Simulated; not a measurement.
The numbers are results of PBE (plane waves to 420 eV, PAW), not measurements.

Electrostatic potential energy of an electron, averaged over planes parallel to the surface, in eV from the Fermi level, for Cl on the unreconstructed (0001) surface of Ti2AlC (top plane Al), one in a 1x1 cell, started at the site 'bridge Al-Al (span 3.1 Å)', from which it slid 0.88 Å sideways into the hollow above a C atom as it relaxed:

```tsv
z (Å)	V (eV)
5.28	4.20
5.57	4.20
5.87	4.20
6.16	4.19
6.45	4.18
6.75	4.16
7.04	4.11
7.33	4.02
7.63	3.83
7.92	3.46
8.21	2.74
8.51	1.37
8.80	-1.20
9.09	-4.56
9.39	-5.96
9.68	-6.02
9.97	-5.60
10.27	-4.06
10.56	-1.35
10.85	-0.77
11.15	-3.60
11.44	-8.05
11.73	-10.86
12.03	-11.13
12.32	-9.37
12.61	-8.10
12.91	-9.10
13.20	-9.38
13.49	-8.48
13.79	-9.38
14.08	-11.05
14.37	-10.80
14.67	-8.01
14.96	-3.43
15.25	-0.26
15.55	-0.38
15.84	-3.04
16.13	-5.04
16.43	-5.52
16.72	-5.39
17.01	-4.32
17.31	-1.57
17.60	0.04
17.89	-1.40
18.19	-5.77
18.48	-9.70
18.77	-11.21
19.07	-10.32
19.36	-8.47
19.65	-8.66
19.95	-9.70
20.24	-8.82
20.53	-8.79
20.83	-10.57
21.12	-11.23
21.41	-9.52
21.71	-5.43
22.00	-1.24
22.29	-0.27
22.59	-2.40
22.88	-4.88
23.17	-5.95
23.47	-6.43
23.76	-6.14
24.05	-4.35
24.35	-4.65
24.64	-8.32
24.93	-10.47
25.23	-9.14
25.52	-4.41
25.81	1.01
26.11	3.36
26.40	4.18
26.69	4.47
26.99	4.58
27.28	4.62
27.57	4.63
27.87	4.64
28.16	4.64
28.45	4.64
28.75	4.64
29.04	4.64
29.33	4.64
```

Slab: 10 atoms, 13.7 Å thick at the start under the adsorbate; k 10x10x1, smearing 0.1 eV, dipole-corrected; 4 atoms held, the rest relaxed; start symmetry kept, larger cells not searched; no spin, no spin-orbit, no U, no dispersion correction.

The surface cell has an area of 8.14 Å². What dipole along the normal does the step between the two vacuum levels imply?

the top vacuum level lies 0.44 eV above the bottom one; p = −ε₀ A ΔV/e gives -0.020 e·Å a cell.
